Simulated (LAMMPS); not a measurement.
Pressure dependence of liquid Zr at 2770 K, from the melt.

All values are model results, not measurements: classical MD, pair style eam/fs, file Zr_mm.eam.fs; code LAMMPS.

```tsv
P (GPa)	state	volume	coordination number	self-diffusion coefficient of Zr (not corrected for cell size)	viscosity
0	liquid	25.839 ± 0.002 Å³/atom	13.8 (counted to 4.46 Å)	(1.46 ± 0.02) × 10^-4 cm²/s	1.2 ± 0.1 mPa s
2	liquid	25.0661 ± 0.0002 Å³/atom	12.6 (counted to 4.26 Å)	(1.37 ± 0.02) × 10^-4 cm²/s	-
5	liquid	24.101 ± 0.001 Å³/atom	12.2 (counted to 4.14 Å)	(1.20 ± 0.01) × 10^-4 cm²/s	1.62 ± 0.07 mPa s
```

Caution (rows 2; 5): a run this short can hold a crystal over, or a liquid under, the potential's own melting point, which these runs don't give.

The coordination numbers are counted to the first minimum of g(r), which is shallow and moves from 4.46 to 4.14 Å between the rows. Their fall with pressure comes from this shrinking cutoff and doesn't mean that compression removes neighbours.

Estimate the isothermal bulk modulus at zero pressure. A parabola P(ln V) through the three points gives −dP/d ln V = 61 GPa at zero pressure.

States go by the mean squared displacement: a species diffuses where it passes 1.5 Å², still rises and gives D over 1e-6 cm²/s; a crystal has left its structure where atoms lie 0.35 Å off their sites on average or a cubic box changes its shape by 3 %, or the axial ratios of another lie 8 % off the starting cell's, which the potential's own relaxation can also do.

Errors of D are the spread over four groups of atoms in one short run; a floor of about 5 %, a picked value, is safer.

The ± values are statistical; the model's systematic error is not in them.
